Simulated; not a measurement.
Some atoms of an NVE trajectory of Al3Sc (Cu3Au type, fully ordered), cell Sc8Al24, begun in the crystal structure [in the run: it stayed crystalline; mean temperature 1467 K (target 1460 K); density 2.82 g/cm³, volume +8 % from the start crystal's]; time step 2.0 fs, velocity Verlet. The numbers are results of PBE (plane waves, PAW), not measurements. On the run's last frame a denser k-mesh moved the forces by 0.040 eV/Å rms, the static pressure by 0.10 GPa and the free energy by 5 meV/atom, which is about how far such values are converged.

```
atom  mass (u)                 x y z (Å)                       v (Å/fs)                 F (eV/Å)
----  --------  ------------------------  -----------------------------  -----------------------
Sc4     44.956  0.02843 -0.60873 0.12432    0.004779 0.007606 -0.004678   -0.9554 1.5633 -0.0966
Al9     26.982   0.18853 5.80574 2.17274  -0.001975 -0.014639 -0.001291   -1.7471 0.6626 -0.2466
Al11    26.982   1.98210 5.90126 0.18229   -0.000208 -0.006807 0.001278  -0.1653 -0.4728 -0.2825
Sc16    44.956  -0.36583 3.63852 4.37304    -0.006503 0.005316 0.000178   -0.6203 1.2309 -1.6623
Al18    26.982  5.96447 -0.32689 2.05193   0.001879 -0.023879 -0.000664     0.4828 0.0967 0.8999
Al26    26.982   6.09383 4.03460 2.24192    -0.002951 0.001295 0.003491   -0.6007 -0.1185 0.1335
Sc28    44.956  3.95116 3.94010 -0.06975   0.005160 -0.006629 -0.005107   -0.4627 -0.1693 1.4139
Al29    26.982   3.65675 5.91734 6.33522    0.003489 -0.000208 0.008899    0.5227 -0.0668 0.1414
```

Give their positions one step later.

x' = x + vΔt + FΔt²/(2m), with 1 eV/(Å·u) = 0.0096485 Å/fs².
| atom | x' y' z' (Å) |
|---|---|
| Sc4 | 0.03758 -0.59284 0.11492 |
| Al9 | 0.18333 5.77694 2.16999 |
| Al11 | 1.98156 5.88731 0.18465 |
| Sc16 | -0.37910 3.64968 4.37268 |
| Al18 | 5.96858 -0.37458 2.05125 |
| Al26 | 6.08750 4.03711 2.24900 |
| Sc28 | 3.96129 3.92677 -0.07936 |
| Al29 | 3.66411 5.91688 6.35312 |
